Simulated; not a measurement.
# Na2S: response to strain

Consider Na$_{2}$S in the anti-fluorite structure (space group Fm-3m, No. 225; a = 6.568 Å). Axes: x, y, z lie along the cube axes.

Strains are applied to the cell and any free atomic positions relax.

Computed with PBE (PAW; 420 eV plane waves; no spin-orbit coupling).

Notes on the quantities. energy relative to the base: free energy F.

```json
[
 {"uniaxial strain ε_zz (%)": "-3", "energy relative to the base (meV/atom)": "3.7"},
 {"uniaxial strain ε_zz (%)": "-2.5", "energy relative to the base (meV/atom)": "2.5"},
 {"uniaxial strain ε_zz (%)": "-2", "energy relative to the base (meV/atom)": "1.6"},
 {"uniaxial strain ε_zz (%)": "-1.5", "energy relative to the base (meV/atom)": "?"},
 {"uniaxial strain ε_zz (%)": "-1", "energy relative to the base (meV/atom)": "0.4"},
 {"uniaxial strain ε_zz (%)": "-0.5", "energy relative to the base (meV/atom)": "0.1"},
 {"uniaxial strain ε_zz (%)": "0", "energy relative to the base (meV/atom)": "0.0"}
]
```

Fit ΔE = Aε² + Bε³ (ε in %) to the rows shown and predict the withheld row.

Least squares on the printed values gives A = 0.373 and B = -0.012 meV/atom (largest residual 0.0 meV/atom); this predicts 0.9 meV/atom, and the run gives 0.9 meV/atom, in agreement.

Whether these cells are dynamically stable was not tested.
